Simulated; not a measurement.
The size of the site moment on Y in a series of structures.

Cell A: a sheet of composition Y, 1 atom, square cell of 3.23 Å (10.4 Å²), symmetry P4/mmm, 0.0 Å thick under 16 Å of vacuum, in-plane vectors relaxed; planes from bottom to top: Y; a model cell; spin state with PBE: net moment 0.8 μB a cell, k-point mesh 18×18×1.
```
CELL_PARAMETERS angstrom
      3.23256     0.00000     0.00000
      0.00000     3.23256     0.00000
      0.00000     0.00000    16.00000
ATOMIC_POSITIONS crystal
  Y  0.00000 0.00000 0.50000
```

Cell B: a sheet of composition Y3, 3 atoms, hexagonal cell of 6.62 Å (37.9 Å²), symmetry P6/mmm, 0.0 Å thick under 16 Å of vacuum, in-plane vectors relaxed; planes from bottom to top: Y3, all atoms in one plane; a model cell; spin state with PBE: no moments, k-point mesh 12×12×1.
```yaml
crystal:
  lattice:
    - [6.61583, 0.00000, 0.00000]
    - [-3.30792, 5.72948, 0.00000]
    - [0.00000, 0.00000, 16.00000]
  atoms:
    - { symbol: Y, position: [0.50000, 0.00000, 0.50000] }
    - { symbol: Y, position: [0.00000, 0.50000, 0.50000] }
    - { symbol: Y, position: [0.50000, 0.50000, 0.50000] }
```

All numbers come from an electronic-structure code, plane waves with PAW, the program's default PAW set, cutoff 500 eV. The structures are at rest with PBE; other levels are single points on them. Neutral cells; Fermi-Dirac smearing of at most 0.10 eV in the solids, energies taken to zero width. The lattices are those relaxed with PBE, so at other levels the solids can be strained. Spin states are those reached from the starting moments, not proven ground states. A dispersion term ran beside these levels; it doesn't touch the electrons. Spin density integrated in a sphere around each atom; mean over the atoms, with the range where they differ. The spheres hold less than half of the spin here: with r2SCAN the net moment is 1.2 μB a cell in A and 4.6 μB a cell (three atoms) in B.

Values (μB):

```json
[
 {"system": "A", "r2SCAN": "0.50"},
 {"system": "B", "r2SCAN": "0.71"}
]
```

With r2SCAN the value of B exceeds that of A by 0.21 μB.
